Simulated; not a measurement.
# Short convergence ladders for Cu₃Pd (Pm-3m, 4 atoms in the cell)

```
CELL_PARAMETERS angstrom
      3.68295     0.00000     0.00000
      0.00000     3.68295     0.00000
      0.00000     0.00000     3.68295
ATOMIC_POSITIONS crystal
  Cu 0.00000 0.50000 0.50000
  Cu 0.50000 0.00000 0.50000
  Cu 0.50000 0.50000 0.00000
  Pd 0.00000 0.00000 0.00000
```

Base method: LDA (PW92), default PAW files made with PBE (plane waves).

Base settings: basis.ecutwfc = 420 eV; kpoints.mp_grid.grid = 9 9 9; hamiltonian.xc = lda; hamiltonian.pseudopotentials = {kind: paw} (the program's default PAW files); scf.occupations.method = fermi_dirac; scf.occupations.width = 0.1 eV.

Core times come from one kind of shared machine, to one figure; runs under 30 s give none.

**Zone-centre phonons against the cutoff**

In this ladder: phonons.method = dfpt.

The mesh stays at the base's, so the ladder's end is converged at best in this setting alone.

Frequencies are those of the unrelaxed cell, without the LO-TO term of polar crystals.

Only quantities that move along the ladder and can be compared are tabulated.

| basis.ecutwfc | highest zone-centre frequency (cm⁻¹) | lowest optical frequency (cm⁻¹) | core time / last (rough) |
|---|---|---|---|
| 210 eV | 0.0 | -53.5 | 0.3 |
| 250 eV | 155.2 | 54.3 | 0.4 |
| 295 eV | 237.3 | 146.8 | 0.4 |
| 355 eV | 226.1 | 137.0 | 0.5 |
| 420 eV | 225.1 | 136.1 | 0.7 |
| 505 eV | 225.0 | 135.9 | 0.8 |
| 630 eV | 224.9 | 135.9 | 1 |

Coarsest basis.ecutwfc that holds the highest zone-centre frequency within 2 cm⁻¹ of the last step, with all finer ones: 355 eV; the step before is off by 12 cm⁻¹.

Coarsest basis.ecutwfc that holds the lowest optical frequency within 2 cm⁻¹ of the last step, with all finer ones: 355 eV; the step before is off by 11 cm⁻¹.

**Zone-centre phonons against the mesh**

In this ladder: phonons.method = dfpt.

Frequencies are those of the unrelaxed cell, without the LO-TO term of polar crystals.

Only quantities that move along the ladder and can be compared are tabulated.

| kpoints.mp_grid.grid | highest zone-centre frequency (cm⁻¹) | lowest optical frequency (cm⁻¹) | core time / last (rough) |
|---|---|---|---|
| 3 3 3 | 228.6 | 136.2 | – |
| 4 4 4 | 228.0 | 142.6 | – |
| 5 5 5 | 226.3 | 136.6 | – |
| 6 6 6 | 225.0 | 136.9 | 0.05 |
| 7 7 7 | 225.4 | 136.2 | 0.05 |
| 11 11 11 | 225.3 | 136.4 | 0.2 |
| 13 13 13 | 225.2 | 136.5 | 0.4 |
| 16 16 16 | 225.3 | 136.6 | 1 |

Coarsest kpoints.mp_grid.grid that holds the highest zone-centre frequency within 2 cm⁻¹ of the last step, with all finer ones: 5 5 5; the step before is off by 2.8 cm⁻¹.

Coarsest kpoints.mp_grid.grid that holds the lowest optical frequency within 2 cm⁻¹ of the last step, with all finer ones: 5 5 5; the step before is off by 6.0 cm⁻¹.

**The force threshold of a relaxation**

On Cu₃Pd (P4mm, 4 atoms in the cell): one atom moved by 0.15 angstrom.

In this ladder: relax = atoms.

The mesh stays at the base's, so the ladder's end is converged at best in this setting alone.

Only quantities that move along the ladder and can be compared are tabulated.

```csv
relax.f_tol,largest force left (eV/Å),relaxation steps,core time / last (rough)
0.2 eV/Å,0.0087,3,0.6
0.1 eV/Å,0.0086,4,0.7
0.05 eV/Å,0.0086,4,0.7
0.03 eV/Å,0.0086,4,0.7
0.02 eV/Å,0.0086,4,0.7
0.01 eV/Å,0.0086,4,0.7
0.005 eV/Å,0.0001,5,0.9
0.002 eV/Å,0.0001,5,0.9
0.001 eV/Å,0.0001,6,1
```

Coarsest relax.f_tol that holds the largest force left within 0.005 eV/Å of the last step, with all finer ones: 0.005 eV/Å; the step before is off by 0.0085 eV/Å.

On the base run: the starting cell comes from a database of computed structures (which also holds hypothetical and non-ambient phases and stackings), without a prior relaxation at this level. Its lattice was rescaled by up to half a per cent. Spin polarisation is off. In the base run, with a pressure of about -10 GPa the cell is away from its equilibrium volume at this level.

Left out of this page: 1 run of the series stopped by limits of time or memory.

Keys are those of the program.
